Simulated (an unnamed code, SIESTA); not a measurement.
A SIESTA input for a self-consistent single point of Ru (P6_3/mmc, 2 atoms in the cell) (DFT, GGA PBE, numerical atomic orbitals DZP, PseudoDojo PBE standard norm-conserving potentials (rewritten from UPF to PSML)):

```
# files in the folder: Ru.psml (PseudoDojo PBE standard)
SystemName  Ru
SystemLabel siesta

NumberOfAtoms                2
NumberOfSpecies              1
%block ChemicalSpeciesLabel
  1 44 Ru
%endblock ChemicalSpeciesLabel
LatticeConstant              2.700644 Ang
%block LatticeVectors
     1.000000000    0.000000000    0.000000000
    -0.499999630    0.866025289    0.000000000
     0.000000000    0.000000000    1.576206268
%endblock LatticeVectors
AtomicCoordinatesFormat      ScaledCartesian
%block AtomicCoordinatesAndAtomicSpecies
    -0.000000253    0.577350481    0.394051567  1
     0.500000623    0.288674808    1.182154701  1
%endblock AtomicCoordinatesAndAtomicSpecies

XC.functional                GGA
XC.authors                   PBE
PAO.BasisSize                DZP
PAO.EnergyShift              0.01 Ry
MeshCutoff                   300 Ry
%block kgrid.MonkhorstPack
   18   0   0  0.0
    0  18   0  0.0
    0   0  10  0.0
%endblock kgrid.MonkhorstPack
OccupationFunction           MP
OccupationMPOrder            0
ElectronicTemperature        100.0 meV

MaxSCFIterations             150
SCF.Mixer.Method             Pulay
SCF.Mixer.Weight             0.1
SCF.Mixer.History            8
SCF.DM.Tolerance             1.0E-04
Diag.ParallelOverK           true
WriteForces                  true
Charge.Mulliken              end
```

Question: Translate this input to the unnamed code.

Answer: This is the input that was run; spellings and numerical settings could be chosen otherwise.

Unnamed-code input:
```yaml
crystal:
  lattice:
    - [2.700644, 0.000000, 0.000000]
    - [-1.350321, 2.338826, 0.000000]
    - [0.000000, 0.000000, 4.256772]
  atoms:
    - { symbol: Ru, position: [0.333333, 0.666667, 0.250000] }
    - { symbol: Ru, position: [0.666667, 0.333333, 0.750000] }
basis:
  ecutwfc: 30.9 Ry
kpoints:
  mp_grid: { grid: [18, 18, 10] }
hamiltonian:
  xc: pbe
  pseudopotentials: { paw: { folder: ./paw }, kind: paw }
scf:
  occupations: { method: gaussian, width: 0.0073 Ry }
output:
  forces: true
  eigenvalues: true
  stress: true
```

Basis settings and potentials, where a program has them, do not carry over. This input uses DFT, PBE, plane waves, PAW files. The width in Ry is rounded to four decimals. Both were run: pressure 8.67 GPa in SIESTA and 7.57 in the unnamed code. The unnamed code's pressure is the one without its finite-basis correction.

On SIESTA: the starting cell comes from a database of computed structures (which also holds hypothetical and non-ambient phases and stackings), without a prior relaxation at this level. Its lattice was rescaled by a random factor within 2.5 % of one. For this run, on top of that: lattice scaled by 0.98. Spin polarisation is off. Values carry the incompleteness of an atom-centred basis. With a pressure of about 9 GPa the cell is away from its equilibrium volume at this level.

On the unnamed code: the starting cell comes from a database of computed structures (which also holds hypothetical and non-ambient phases and stackings), without a prior relaxation at this level. Its lattice was rescaled by a random factor within 2.5 % of one. For this run, on top of that: lattice scaled by 0.98. Spin polarisation is off. With a pressure of about 8 GPa the cell is away from its equilibrium volume at this level.
